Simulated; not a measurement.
The parent structure is BP in the zinc blende structure (space group F-43m, No. 216; a = 4.520 Å).

Computed with PBEsol, without spin-orbit coupling.

Base values:

* **Smallest direct gap**: 3.38 eV
* **Pressure**: -0.01 GPa
* **Hole mass**: 0.25, 0.25, 0.34 mₑ (at Γ)

Modification: the cell is scaled by 1.0200 in all directions, atoms relaxed at fixed cell.

### Question
What does the calculation give for the smallest direct gap after the change?

### Answer
The smallest direct gap falls by 0.08 eV (3.38 eV → 3.30 eV).

### Question
What does the calculation give for the pressure after the change?

### Answer
The pressure shrinks by 8.99 GPa, from -0.01 GPa to -9.00 GPa.

### Question
Estimate the mean deformation potential ΔEg/Δln V of the fundamental gap, which is indirect (from Γ to a point between Γ and X).

### Answer
The mean deformation potential ΔEg/Δln V of the indirect gap is +1.4 eV: this gap widens from 1.11 eV to 1.19 eV, while the direct gap at Γ narrows.

### Question
How does this affect the hole mass?

### Answer
The hole mass (degenerate bands, along [100]) becomes 0.26, 0.26, 0.31 mₑ (at Γ) (base: 0.25, 0.25, 0.34 mₑ (at Γ)).

The cells carry an imposed strain or load. Effective masses come from finite differences of ±0.01 Å⁻¹. Stability against distortions was not tested.
